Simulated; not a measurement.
**Hypothetical Pm-3n BN: pressure series**

Take BN (space group Pm-3n, No. 223; a = 4.440 Å; a hypothetical phase, not in the database extracts checked) as the base.

Cell and atoms are relaxed at each pressure.

Computed with DFT with PBE, PAW potentials and a 420 eV plane-wave cutoff, without spin-orbit coupling.

```json
[
 {"variant": "base", "lattice parameter a": "4.440 Å", "electron mass": "0.64 mₑ along k, 0.53 mₑ across (off the special points)"},
 {"variant": "pressure −2 GPa", "lattice parameter a": "4.451 Å", "electron mass": "0.67 mₑ along k, 0.54 mₑ across (off the special points)"},
 {"variant": "pressure −1 GPa", "lattice parameter a": "4.445 Å", "electron mass": "0.65 mₑ along k, 0.54 mₑ across (off the special points)"},
 {"variant": "pressure 0.3 GPa", "lattice parameter a": "4.439 Å", "electron mass": "0.64 mₑ along k, 0.53 mₑ across (off the special points)"},
 {"variant": "pressure 0.7 GPa", "lattice parameter a": "4.437 Å", "electron mass": "0.65 mₑ along k, 0.54 mₑ across (off the special points)"},
 {"variant": "pressure 1.5 GPa", "lattice parameter a": "(withheld)", "electron mass": "0.65 mₑ along k, 0.54 mₑ across (off the special points)"},
 {"variant": "pressure 3 GPa", "lattice parameter a": "4.425 Å", "electron mass": "0.65 mₑ along k, 0.54 mₑ across (off the special points)"},
 {"variant": "pressure 5 GPa", "lattice parameter a": "4.416 Å", "electron mass": "0.65 mₑ along k, 0.54 mₑ across (off the special points)"},
 {"variant": "pressure 7.5 GPa", "lattice parameter a": "4.404 Å", "electron mass": "0.66 mₑ along k, 0.55 mₑ across (off the special points)"},
 {"variant": "pressure 10 GPa", "lattice parameter a": "4.393 Å", "electron mass": "0.64 mₑ along k, 0.53 mₑ across (off the special points)"}
]
```

**Question.** Some entries are withheld; estimate them.

**Answer.** 
- pressure 1.5 GPa, lattice parameter a: 4.433 Å

The levels and masses belong to the bands next to the band gap. Load acts through the strain it causes; cell and atoms are relaxed under it. Effective masses come from finite differences of ±0.01 Å⁻¹; their small, uneven changes from one pressure to the next are within numerical scatter and show no trend. Along k means along the line from Γ to the band edge. Stability against distortions was not tested. No other phases were tried under pressure.
